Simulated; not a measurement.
## One base run on CdIn2S4 (Fd-3m, 14 atoms in the cell) and variants with one or two settings moved

```xyz
14
Lattice="0.0000 5.2884 5.2884 5.2884 0.0000 5.2884 5.2884 5.2884 0.0000" Properties=species:S:1:pos:R:3 pbc="T T T"
Cd     0.0000     0.0000     0.0000
Cd     2.6442     2.6442     2.6442
In     6.6105     6.6105     6.6105
In     6.6105     3.9663     3.9663
In     3.9663     3.9663     6.6105
In     3.9663     6.6105     3.9663
S      4.0826     4.0826     4.0826
S      9.1383     6.7268     6.7268
S      6.4941     6.4941     4.0826
S      6.7268     9.1383     6.7268
S      4.0826     6.4941     6.4941
S      9.1383     9.1383     9.1383
S      6.4941     4.0826     6.4941
S      6.7268     6.7268     9.1383
```

Base run A: PBE, self-consistent single point.

Its settings: kpoints.mp_grid.grid = 4 4 4; hamiltonian.xc = pbe; hamiltonian.pseudopotentials = {kind: paw} (the program's default PAW files); scf.occupations.method = fermi_dirac; scf.occupations.width = 0.136 eV.

The starting cell comes from a database of published, mostly measured structures (it also holds non-ambient and calculated ones), without a prior relaxation at this level. Its lattice was rescaled by a random factor within 2.5 % of one. In the base run, with a pressure of about 11 GPa the cell is away from its equilibrium volume at this level. The program's pressure includes its estimate of the finite-basis (Pulay) stress.

ΔF is the free energy per atom less that of run A. 

Run A gave: pressure (GPa) 11.42; largest force (eV/Å) 0.946; gap on the mesh (eV) 1.828; k-points 8.

Runs:
- B: kpoints.mp_grid.grid: 4 4 4 → 3 3 3
- C: kpoints.mp_grid.grid: 4 4 4 → 9 9 9
- D: scf.convergence.dr2_threshold: default (1e-07 eV) → 1e-10 eV
- E: scf.occupations.method: fermi_dirac → methfessel_paxton; scf.occupations.width: 0.136 eV → 0.3 eV
- F: crystal.symmetry.detect: default → false
- G: scf.mixing.preconditioner: default (the program chose Resta) → local_kerker
- H: scf.mixing.algorithm: default (the program chose MSR1) → broyden

Task: What does run B change against A?

Result: The free energy goes up by 2.0 meV/atom, the pressure moves little (11.42 to 11.44 GPa), the largest force hardly changes (0.946 to 0.945 eV/Å) and the gap on the mesh moves little (1.828 to 1.820 eV).

| run | ΔF (meV/atom) | pressure (GPa) | largest force (eV/Å) | gap on the mesh (eV) | k-points |
|---|---|---|---|---|---|
| A | 0.00 | 11.42 | 0.946 | 1.828 | 8 |
| B | 1.99 | 11.44 | 0.945 | 1.820 | 4 |
| C | -0.24 | 11.42 | 0.946 | 1.822 | 35 |
| D | 0.00 | 11.42 | 0.946 | 1.828 | 8 |
| E | 0.01 | 11.42 | 0.946 | 1.828 | 8 |
| F | 0.00 | 11.42 | 0.946 | 1.828 | 36 |
| G | 0.00 | 11.42 | 0.946 | 1.828 | 8 |
| H | 0.00 | 11.42 | 0.946 | 1.828 | 8 |

Keys are those of the program.
